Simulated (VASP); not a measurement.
GaN: transverse stress against strain

GaN (zinc blende, F-43m, 11.776 Å³/atom and stress up to 0.24 GPa in the relaxed cell, cube axes along x, y and z) under an equal strain ε along x and y, with z held. PBE in VASP (plane waves, PAW), 600 eV, 12×12×12 Γ-centred mesh, Gaussian smearing 0.05 eV; ions are relaxed, or left where forces stay under 0.02 eV/Å, within the symmetry of each cell. Stress is positive for a compressed cell.

Here s stands for strain and y for stress zz.

```csv
strain (%),stress zz (GPa)
-1.50,3.97
-1.00,2.49
-0.50,1.09
0.00,-0.24
0.50,-1.49
1.00,-2.68
1.50,-3.79
3.00,?
```

Question: Fit y against s with a straight line, and predict the withheld value at s = 3.00.

Answer: Means: s 0, y -0.093. About the means, the sum of products is -18.100 and the sum of squares of s is 7.0000; the slope is their ratio. Least squares gives y = -0.093 - 2.5857·s. Residuals (row less fit): 0.184, -0.003, -0.110, -0.147, -0.104, -0.001, 0.182; standard error 0.149 (degrees of freedom: 5). The slope gives the elastic constant 2C12 = 259 ± 6 GPa (± standard error of the fit, which holds the terms cut off). At the withheld row, y = -0.093 - 2.5857 × 3.0 = -7.850 GPa. The calculation gives -6.77 GPa, 1.080 GPa above the prediction (10.1 % of the range of y in the table). The row lies outside the fitted rows, so this is an extrapolation. From the scatter of the fitted rows alone, a prediction at this place has a standard error of 0.233 GPa, so the miss is 4.6 times that.

A polynomial of degree 2 through the 12 other runs of the series gives -6.69 there, so most of the miss is curvature that the fit leaves out. GaN is here a metastable form; wurtzite is the usual one. Rows are the converged runs of the series near zero and its far end, less any whose ions stayed unrelaxed beside relaxed ones; series whose fitted rows scatter by over a few per cent of the range, as at a crossing or softening among them, aren't shown in this form. Most that stay on the fit to the last digits aren't either.
